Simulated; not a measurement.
Consider a periodic stack without vacuum, fcc Pd (1 1 1) on 3C silicon carbide (1 1 1) (film strained to the substrate, faces as cut): substrate slab C18Si18, film Pd16, surface cells [[1, -2], [1, 1]] and [[0, -2], [2, 0]], film strained by -3.8 and -3.8 %, faces C/Si and Pd/Pd as cut (like faces can put a slab off its formula). Its start:

```
Pd8C9Si9
1.0
    5.36438     0.00000     0.10298
   -2.68219     4.64569     0.00807
    1.84796    -1.21017    25.37780
C Si Pd
18 18 16
Cartesian
  5.07007   2.36944   1.12061
  1.50484   3.75065   0.82473
  0.84524   1.54383   0.95034
  3.28563   4.04171   3.39101
  3.27101   0.94217   3.30230
  0.61417   2.49974   3.53512
  5.00383   0.89270   5.96256
  2.36684   2.45780   5.93905
 -0.35545   4.03366   5.90613
  4.07886   2.42916   8.49468
  1.39060   3.97364   8.46147
  1.38673   0.88632   8.42238
  3.14173   3.94646  11.02700
  3.12089   0.83622  10.98459
  0.43876   2.40899  10.94915
  4.84128   0.80916  13.48817
  2.18761   2.37312  13.44932
  2.17431  -0.74145  13.58179
  4.27073   2.49553   2.86183
  1.48579   4.00254   2.73709
  1.44193   1.00335   2.72984
  3.24239   4.01917   5.31576
  3.24184   0.91812   5.24704
  0.56544   2.47144   5.35501
  4.97409   0.88224   7.85536
  2.30766   2.43614   7.82800
 -0.38820   3.99518   7.79723
  4.02952   2.39950  10.38734
  1.36076   3.95525  10.35534
  1.34950   0.86182  10.31653
  5.79786  -0.72541  12.90849
  3.06482   0.79122  12.87417
  0.37902   2.40409  12.82793
  5.13985   0.92884  15.33211
  1.83411   2.08898  15.25941
  1.86702  -0.37896  15.53509
  3.40996   1.11766  16.81753
  0.88450   1.13270  17.86650
  2.40625   3.64216  16.81952
 -0.38629   3.37037  17.66011
  1.41838  -0.12394  20.26090
  4.10592  -0.10009  19.39986
  0.08440   2.19993  20.29613
  2.85466   2.27497  19.39202
  1.99740   3.33297  21.90291
  4.67476   3.30839  22.82209
  3.30649   0.99882  21.88448
  5.89668   0.94979  22.85342
  5.20819   1.99040  25.62186
  2.49023   2.06830  24.31595
  6.34329  -0.41046  25.19107
  3.72960  -0.29192  24.65270
```

The start was prepared with a machine-learned potential, and the result is one local minimum, with the in-plane cell held and forces under 0.04 eV/Å; the film can end far from its bulk form.

These are PBE (plane waves to 420 eV, PAW) values and carry that method's errors. Spin–orbit coupling is left out; the runs are not spin-polarised; PBE gaps are too small against experiment. Its k-point mesh 6×6×1, Fermi–Dirac width 0.05 eV.

Task: Predict the relaxed interface.

Result: The interface area is 24.9 Å², the period comes out as 25.31 Å and the gaps between the outermost planes at the two interfaces is 1.30 and 1.16 Å. The Pd–Si contacts across the interfaces within 1.22 times the sum of covalent radii is 10, mean 2.55 Å. The C–Pd contacts across the interfaces within 1.22 times the sum of covalent radii is 6, mean 2.03 Å and the estimate of the barrier comes out as withheld, since the two interfaces are unlike.
